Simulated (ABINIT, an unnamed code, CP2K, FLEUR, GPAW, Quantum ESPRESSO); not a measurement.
# One structure in several programs: GaCuGeSe4 (I-4, 7 atoms in the cell)

Self-consistent single point, at a second geometry (lattice scaled by 0.98). First geometry:

```xyz
7
Lattice="-2.7532 2.7532 5.4053 2.7532 -2.7532 5.4053 2.7532 2.7532 -5.4053" Properties=species:S:1:pos:R:3 pbc="T T T"
Ga     0.0000     0.0000     5.4053
Cu     2.7532     0.0000     2.7026
Ge     0.0000     2.7532     2.7026
Se     1.3098     1.2860    -1.2924
Se     1.2860     4.1966     1.2924
Se     1.4434     1.4672     4.1129
Se     1.4672    -1.4434     6.6977
```

Shared settings, as the unnamed code writes them: kpoints.mp_grid.grid = 3 3 3; scf.occupations.method = fixed. Potentials and cutoffs stand in the table.

```tsv
code	model	ΔF from the first geometry (meV/atom)	pressure (GPa)	largest force (eV/Å)	gap on the mesh (eV)	cutoff
ABINIT	PBEsol, PAW (JTH v2.0 PBE PAW, files made for PBE)	12.3	3.71	0.582	1.047	60 Ry
FLEUR	PBEsol, all-electron FLAPW (FLEUR), scalar-relativistic valence	15.3	–	–	1.039	Kmax 3.8 1/bohr
CP2K	PBEsol, GPW, TZVP-MOLOPT-SR-GTH basis, GTH-PBE potentials (GTH_POTENTIALS)	27.2	5.64	0.831	1.042	grid 600 Ry
Quantum ESPRESSO	PBEsol, PseudoDojo standard norm-conserving (PBESOL) pseudopotentials	11.1	3.59	0.569	1.025	95 Ry
GPAW	PBEsol, GPAW PAW datasets PBEsol (made by gpaw-setup)	15.9	4.19	0.627	1.068	800 eV
unnamed code	PBEsol, PAW files made with PBE	10.9	3.53	0.558	1.046	30.9 Ry
```

A dash marks a value that a program does not give, or that is left out as unsure.

Gaps are read on the mesh.

The spread over the programs that give each value: ΔF from the first geometry within 16.3 meV/atom; pressure within 2.11 GPa; largest force within 0.273 eV/Å; gap on the mesh within 0.043 eV.

CP2K uses small atom-centred bases, whose incompleteness enters pressures, forces and empty levels differently from a plane-wave cutoff. FLEUR treats all electrons, but the usual bases taken here (sphere radii, linearisation, local orbitals, empty states) were not tested for convergence, so the values are no reference for the others. The unnamed code's pressure is given at a fixed set of plane waves, as the other plane-wave codes print theirs; with its correction for the finite basis it is 3.57 GPa. In the pressure, CP2K (by 1.99) lies more than 1 GPa from the median of the plane-wave programs.

The starting cell comes from a database of computed structures (which also holds hypothetical and non-ambient phases and stackings), without a prior relaxation at this level. For this run, on top of that: lattice scaled by 0.98.

Left out of this page: Elk and SIESTA (unsound by tests on forces, stress, charge or solver warnings).

Keys are those of the unnamed code.
